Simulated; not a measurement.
For antifluorite Rb₂S, r²SCAN (PAW) gives:

```
Property                               Value
------------------------------  ------------
equilibrium lattice constant a       7.770 Å
bulk modulus                        17.5 GPa
cohesive energy                 2.70 eV/atom
band gap at the measured cell        2.46 eV
```

Q: What does PBE0 (plane waves, PAW) give for the same quantities?

A: 
- lattice constant a: 7.777 Å (rises by 0.1 %)
- bulk modulus: 17.0 GPa (shrinks by 2.9 %)
- cohesive energy: 2.55 eV/atom (shrinks by 0.15 eV/atom)
- band gap at the measured cell: 3.73 eV (goes up by 1.27 eV)

Changes are worked out from the printed values.

Unless a cell is named, each level is at its own relaxed cell (r²SCAN 39.09, PBE0 39.20 Å³/atom).

Levels without +SOC have no spin–orbit coupling; where heavier elements are present it shifts gaps, mostly down, and can invert bands. Density-functional gaps are differences of (generalised) Kohn–Sham levels.

The program's density-functional and Hartree–Fock values are scalar-relativistic unless marked +SOC, with PAW data made under PBE.
